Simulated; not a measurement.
Consider Sn (space group I4_1/amd, No. 141; a = 5.9470 Å, c = 3.2123 Å).

(Cell as relaxed with PBE.)

Levels (PAW): PBE (420 eV, scalar-relativistic without spin-orbit coupling); r2SCAN (500 eV, without spin-orbit coupling).

Each level relaxes its own structure.

```json
[
 {"base": "volume per atom", "PBE": "28.40 Å³", "r2SCAN": "27.58 Å³"},
 {"base": "lattice parameter a", "PBE": "5.947 Å", "r2SCAN": "5.886 Å"},
 {"base": "band gap", "PBE": "zero", "r2SCAN": "zero"}
]
```

It is then changed as follows: Ir takes the place of Sn on all its sites, then cell and atoms are relaxed.

```csv
quantity,PBE,r2SCAN
c/a ratio,0.567,…
lattice parameter a,4.854 Å,…
```

Problem. What does r2SCAN give?

Solution. 
- c/a ratio, r2SCAN: 0.569
- lattice parameter a, r2SCAN: 4.819 Å

PBE's lattice parameter a lies 0.035 Å above r2SCAN's (0.7 %). Neither level is exact; r2SCAN is the comparison here, not a measurement.

Whether these cells are dynamically stable was not tested. As relaxed here, Ir is a hypothetical phase, not in the database extracts checked. All final runs are without spin polarisation.
